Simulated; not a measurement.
We consider CsCl-type PdIn, described by PBEsol (PAW).

Run with plane-wave cutoff 520 eV, 20×20×20 k mesh, Fermi–Dirac smearing 0.098 eV (set by the program), scalar-relativistic PAW data made under PBE.

Computed at the level's own relaxed cell.

Hill averages of the elastic tensor: K = 136.2 GPa, G = 33.8 GPa. Volume 17.118 Å³/atom, mean atomic mass 110.619 u.

Work out the density, the sound velocities of a polycrystal and the elastic Debye temperature, and Pugh's ratio at this level.

ρ = 1.66054 × 110.619/17.118 = 10.731 g/cm³. v_l = √[(K + 4G/3)/ρ] = 4.110 km/s and v_t = √(G/ρ) = 1.775 km/s. The mean follows from 3/v_m³ = 1/v_l³ + 2/v_t³: v_m = 2.005 km/s. Θ_D = (ħ/k_B) v_m (6π²/V)^(1/3) = 76.38 K Å s/km × 2.005 × 1.5124 Å⁻¹ = 232 K, counting all atoms of the cell. K/G = 4.03, to be set beside Pugh's rough bound of 1.75 between brittle and ductile metals.
